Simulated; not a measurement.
We consider NiAs-type CoSb, described by r²SCANh (PAW).

Settings: plane-wave cutoff 520 eV, 9×9×6 k mesh (along the axes of the cell as run), Fermi–Dirac smearing 0.05 eV, no spin polarisation, scalar-relativistic PAW data made under PBE.

Computed at the level's own relaxed cell.

Q: Predict the equilibrium lattice constant a and c axis length.

A: 
* **equilibrium lattice constant a**: 3.823 Å
* **c axis length**: 5.146 Å

Note: the run has no spin polarisation, so it can have missed a magnetic state.

Spin–orbit coupling is not included.

Static lattice: no zero-point or thermal effects.

Cost on a shared machine: very roughly 60 core-minutes.
